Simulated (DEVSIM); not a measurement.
Structure: Cr/ZrO2/p-GaAs capacitor, at 300 K.

| layer (left to right) | material | thickness (nm) | Na (cm⁻³) |
|---|---|---|---|
| 1 | ZrO2 | 28.0 | - |
| 2 | GaAs | 1300 | 2.4e17 |

Metal gate on the left, work function 4.5 eV. Fixed charge at the semiconductor interface 0 cm⁻² (in units of +e); no interface traps.

This is a model device: material constants are rounded textbook-type values typed into the input, and sizes, dopings and lifetimes were drawn at random. Values at 300 K.

| parameter | ZrO2 | GaAs |
|---|---|---|
| gap (eV) | 5.7 | 1.424 |
| affinity (eV) | 2.6 | 4.07 |
| permittivity | 25 | 12.9 |
| Nc (cm⁻³) | - | 4.7e17 |
| Nv (cm⁻³) | - | 9e18 |

Simulated with DEVSIM: 1D Poisson equation in equilibrium, Boltzmann statistics, complete ionisation; no quantum confinement or tunnelling. Metal contacts follow the ideal Schottky-Mott rule: no Fermi-level pinning, no interface dipoles.

The substrate doping was swept, all else fixed.

```csv
substrate doping (cm^-3),minimum of the low-frequency capacitance (μF/cm²),flat-band voltage (V)
1.2e16,0.0319,-0.82
2.4e16,(withheld),-0.84
4.8e16,0.0597,-0.86
1.2e17,0.0895,-0.88
2.4e17,0.118,-0.90
4.8e17,0.155,-0.92
```

**Question.** Complete the blanks.

**Answer.** 
- 2.4e16, minimum of the low-frequency capacitance (μF/cm²): 0.0443
